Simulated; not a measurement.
# A self-consistent single point of TiSe (R-3m, 8 atoms in the cell) with the unnamed code

Method of the run: PBEsol, PAW files made with PBE (plane waves; the unnamed code).

The input file:

Unnamed-code input:
```yaml
crystal:
  lattice:
    - [1.794845, 1.036254, 12.862533]
    - [-1.794845, 1.036254, 12.862533]
    - [0.000000, -2.072508, 12.862533]
  atoms:
    - { symbol: Ti, position_ang: [0.000000, 0.000000, 0.000000] }
    - { symbol: Ti, position_ang: [0.000000, 0.000000, 19.293800] }
    - { symbol: Ti, position_ang: [0.000000, -0.000000, 35.283227] }
    - { symbol: Ti, position_ang: [0.000000, -0.000000, 3.304372] }
    - { symbol: Se, position_ang: [-0.000000, 0.000000, 30.582100] }
    - { symbol: Se, position_ang: [0.000000, 0.000000, 8.005499] }
    - { symbol: Se, position_ang: [-0.000000, -0.000000, 24.085337] }
    - { symbol: Se, position_ang: [-0.000000, -0.000000, 14.502262] }
basis:
  ecutwfc: 30.9 Ry
kpoints:
  mp_grid: { grid: [6, 6, 6] }
hamiltonian:
  xc: pbesol
  pseudopotentials: { paw: { folder: ./paw }, kind: paw }
scf:
  occupations: { method: cold, width: 0.01 Ry }
output:
  forces: true
  eigenvalues: true
  stress: true
```

Output (repeated stretches shortened):

```
WARN dft: RAYON_NUM_THREADS=1 ignored (pool sized by the plan → 1); use --threads N
basis.fft_grid_basis auto: the FFT boxes are laid along the combinations [[1, 0, -1], [0, 1, -1], [0, 0, 1]] of the cell's own vectors, 3.590, 3.590 and 13.028 …
Pseudopotentials: kind: paw
Pseudopotential: Ti, paw, valence charge 12
Pseudopotential: Se, paw, valence charge 16
Crystal: 8 atoms, lattice volume = 143.539 Å³
Basis set: ecut = 420.4159175005146 eV, 2791 PW (Γ), FFT grids on a1−a3, a2−a3, a3, exchange–correlation on 50×50×180 points (8 copies of the dense FFT grid, shifted against one another)
Bands: 68, of which v1, the nominal top of the filled ones, is band 56 counted from 1 (55 counted from 0)
Symmetry: 12 space group operations
Space group: R-3m (ITA 166), of the structure as read, at distance tolerance 5.2e-5 Å
k-points: 32 of 216
PAW frozen core: Ti, regenerated for the run's functional, and the local potential with it
PAW frozen core: Se, regenerated for the run's functional, and the local potential with it
Initial density: superposition of atomic densities (chi_scale 0.1, normalization cell, long waves kept (reshape's long-wave potential 0.06 eV rms))
Initial wavefunctions: pseudopotential atomic-orbital guess
Eigensolver: davidson
Functional: x = pbesol(κ = 0.804, μ = 0.12345679012345678), c = pbesol(β = 0.046)
SCF iter   1: F=—  HF=-31605.447646 eV  |F-HF|=—  |Δ(HF+E_count)|=         —  Δρ=9.96e-2  dr2=2.43e1  ethr=3.10e-3  ⟨swp⟩=5.3  Hψ=6640  notcnv=0
all-band conjugate gradients solve this SCF's bands
preconditioner: auto → Kerker (q_TF=auto, 2.618 Å⁻¹)
SCF iter   2: F=—  HF=-31601.823484 eV  |F-HF|=—  |Δ(HF+E_count)|=    3.62e0  S|Δr|=    0.00e0  Δρ=4.26e-2  dr2=4.98e0  ethr=3.10e-3  ⟨swp⟩=3.0  Hψ=3586  notcnv=0  defer=49
SCF iter   3: F=—  HF=-31600.717355 eV  |F-HF|=—  |Δ(HF+E_count)|=    1.11e0  S|Δr|=    0.00e0  Δρ=1.14e-2  dr2=3.69e-1  ethr=3.10e-3  ⟨swp⟩=2.7  Hψ=3245  notcnv=0  defer=52
SCF iter   4: F=—  HF=-31600.637496 eV  |F-HF|=—  |Δ(HF+E_count)|=   7.99e-2  S|Δr|=    0.00e0  Δρ=2.35e-3  dr2=9.73e-3  ethr=3.30e-4  ⟨swp⟩=2.2  Hψ=3239  notcnv=0  defer=48
SCF iter   5: F=—  HF=-31600.635476 eV  |F-HF|=—  |Δ(HF+E_count)|=   2.02e-3  S|Δr|=    0.00e0  Δρ=1.21e-3  dr2=2.30e-3  ethr=8.69e-6  ⟨swp⟩=2.0  Hψ=3911  notcnv=0  defer=48
SCF iter   6: F=—  HF=-31600.634975 eV  |F-HF|=—  |Δ(HF+E_count)|=   5.01e-4  S|Δr|=    0.00e0  Δρ=3.73e-4  dr2=3.05e-4  ethr=2.05e-6  ⟨swp⟩=2.0  Hψ=3342  notcnv=0  defer=48
SCF iter   7: F=—  HF=-31600.634951 eV  |F-HF|=—  |Δ(HF+E_count)|=   2.32e-5  S|Δr|=    0.00e0  Δρ=1.12e-4  dr2=4.05e-5  ethr=2.72e-7  ⟨swp⟩=2.0  Hψ=3809  notcnv=0  defer=48
SCF iter   8: F=—  HF=-31600.634909 eV  |F-HF|=—  |Δ(HF+E_count)|=   4.26e-5  S|Δr|=    0.00e0  Δρ=5.09e-5  dr2=1.01e-5  ethr=3.62e-8  ⟨swp⟩=2.0  Hψ=3809  notcnv=0  defer=48
SCF iter   9: F=—  HF=-31600.634908 eV  |F-HF|=—  |Δ(HF+E_count)|=   4.78e-7  S|Δr|=    0.00e0  Δρ=1.80e-5  dr2=3.11e-6  ethr=9.05e-9  ⟨swp⟩=2.0  Hψ=3400  notcnv=0  defer=48
SCF iter  10: F=—  HF=-31600.634908 eV  |F-HF|=—  |Δ(HF+E_count)|=   3.44e-7  S|Δr|=    0.00e0  Δρ=6.17e-6  dr2=1.70e-7  ethr=2.78e-9  ⟨swp⟩=2.0  Hψ=2522  notcnv=0  defer=48
SCF iter  11: F=-31600.634908 eV  HF=-31600.634908 eV  |F-HF|=5.26e-8  |Δ(HF+E_count)|=   3.42e-8  S|Δr|=    0.00e0  Δρ=2.46e-6  dr2=5.51e-8  ethr=8.93e-11  ⟨swp⟩=8.9  Hψ=8901  notcnv=0
SCF 1 converged in 11 iterations: F = -31600.634908 eV  dr2 = 5.51e-8
SCF converged after 11 iterations
Stability not checked (fill_not_monotonic)
Free energy (F): -31600.634908 eV
Harris-Foulkes:  -31600.634908 eV  (|F-HF|=5.26e-8)
Internal energy: -31600.624638 eV  (E = F + TS)
E sigma→0 (E₀):  -31600.631485 eV
Entropy (-TS):   -0.010270 eV (-1.284 meV/atom)
Fermi energy:    13.630309 eV
--- Per-component energies (eV) ---
  E_band       = -1948.966777
  E_kinetic    = 1572.371298
  E_local      = -12899.372210  (includes V_loc(G=0)·N_el)
  E_nonlocal   = -1157.169366
  E_hartree    = 6466.042068
  E_xc         = -802.155082
  E_vxc        = -945.446538  (∫ρ·V_xc dr)
  E_paw        = -12415.883758  (= ΣΔE_a)
  E_vpaw       = -1451.429815  (= ΣTr[D̂ρ^β])
  E_aug_tail   = -0.001883  (compensation charges beyond the density's cutoff)
  E_ewald      = -12369.047050
  E_core_change = 4.591345  (= ΣΔE_core)
  E_smearing   = -0.010270  (= −TS)
  E_closure    = 0.000000  (closes the sum)
  Σ components = -31600.634908   (vs F -31600.634908, Δ=0.00e0)
--- Forces (eV/Å), atoms counted from 1 ---
  atom   1  Ti    -0.00000000    -0.00000000    -0.00000000
  atom   2  Ti     0.00000000     0.00000000    -0.00000000
  atom   3  Ti     0.00000000     0.00000000     0.07763395
  atom   4  Ti    -0.00000000    -0.00000000    -0.07763395
  atom   5  Se    -0.00000000     0.00000000    -0.06539355
  atom   6  Se     0.00000000     0.00000000     0.06539355
  atom   7  Se     0.00000000     0.00000000     0.10454680
  atom   8  Se    -0.00000000    -0.00000000    -0.10454680
  max |Σ_I F_I| component: 1.39e-17 eV/Å
--- Stress (GPa, compression-positive) ---
       -5.767527       0.000000       0.000000
        0.000000      -5.767527      -0.000000
        0.000000       0.000000      -5.985435
  P = ⅓ Tr σ = -5.8402 GPa (-58.402 kbar)
  The stress holds the Pulay correction. Without it, at fixed plane waves, as pw.x and ABINIT print it: P = -5.8685 GPa
--- Band table (eV; the first three rows and the last of 32) ---
  k-point 0: bands = ["-44.0271", "-43.7846", "-43.7846", "-43.6446", "-35.5589", "-35.5589", "-35.5588", "-35.5588", "-35.5467", "-35.5465", "-35.5410", "-35.5410", "-35.5408", "-35.5408", "-35.2224", "-35.2224", "-35.2223", "-35.2223", "-35.2181", [...]
  k-point 1: bands = ["-44.0256", "-43.7831", "-43.7831", "-43.6431", "-35.5589", "-35.5588", "-35.5586", "-35.5586", "-35.5465", "-35.5464", "-35.5410", "-35.5408", "-35.5407", "-35.5405", "-35.2225", "-35.2225", "-35.2223", "-35.2223", "-35.2179", [...]
  k-point 2: bands = ["-44.0225", "-43.7801", "-43.7800", "-43.6401", "-35.5589", "-35.5589", "-35.5585", "-35.5582", "-35.5461", "-35.5460", "-35.5409", "-35.5408", "-35.5401", "-35.5399", "-35.2227", "-35.2226", "-35.2223", "-35.2223", "-35.2176", [...]
  k-point 31: bands = ["-44.0271", "-43.7846", "-43.7845", "-43.6446", "-35.5589", "-35.5589", "-35.5588", "-35.5588", "-35.5467", "-35.5465", "-35.5410", "-35.5410", "-35.5408", "-35.5408", "-35.2224", "-35.2224", "-35.2223", "-35.2223", [...]
```

The run converged in 11 iterations.

The starting cell comes from a database of computed structures (which also holds hypothetical and non-ambient phases and stackings), without a prior relaxation at this level. Spin polarisation is off, so a magnetic state, if there is one, cannot be reached. With a pressure of about -6 GPa the cell is away from its equilibrium volume at this level. The unnamed code's pressure includes its estimate of the finite-basis (Pulay) stress.
